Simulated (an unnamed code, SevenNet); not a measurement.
Equilibrium lattice constant a of rutile RuO2: levels of theory against measurement

Reference value: 4.497 Å (measured, room temperature, not corrected to a static lattice; as tabulated in Hiroi (2015), arXiv:1503.02262).

| level (code) | value (Å) | difference (%) |
|---|---|---|
| SevenNet-l3i5 | 4.544 | +1.05 |
| LDA (unnamed code) | 4.427 | -1.56 |
| PBE (unnamed code) | 4.523 | +0.58 |
| r²SCAN (unnamed code) | 4.480 | -0.38 |
| PBE0 (unnamed code) | 4.446 | -1.13 |

The reference is not for a static lattice or low temperature, so close values are not ranked against it.

The measured value isn't corrected to a static lattice, so vibrations enter the comparison. The crystal itself was run without spin with LDA, PBE, r²SCAN, PBE0; a magnetic state was not tried in these runs. PBE0: the run has no spin polarisation, so it can have missed a magnetic state. Cutoffs and k meshes differ between the levels. The unnamed code's density-functional and Hartree–Fock values are scalar-relativistic unless marked +SOC, with PAW data made under PBE.

Machine-learned potentials (SevenNet-l3i5) are trained on DFT data: a solid inside that data is no test of them.

Differences are worked out from the printed values.

The unnamed code is a first-principles code.
